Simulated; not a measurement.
The starting structures come from a database of crystals and need not be the phases stable at ambient conditions.

Crystal: BN (R3m, not sure to be the ambient phase, 2 atoms a cell, 9.0 Å³ an atom); planes in its conventional cell.

Computed with r2SCAN (plane waves, PAW).

The gap is the functional's own, uncorrected, and κ follows it; spin-orbit coupling is left out. Mid-gap values are interpolated between the computed energies.

```tsv
plane	area of the cell (Å²)	mid-gap κ (1/Å)	largest κ in the gap (1/Å)
(001)	5.4	0.41	0.45
(100)	24.8	___	___
(110)	14.3	___	___
```

Q: The slowest decay depends on the direction. Supply the withheld values.

A: 
- (100), mid-gap κ (1/Å): 0.30
- (100), largest κ in the gap (1/Å): 0.32
- (110), mid-gap κ (1/Å): 0.35
- (110), largest κ in the gap (1/Å): 0.36
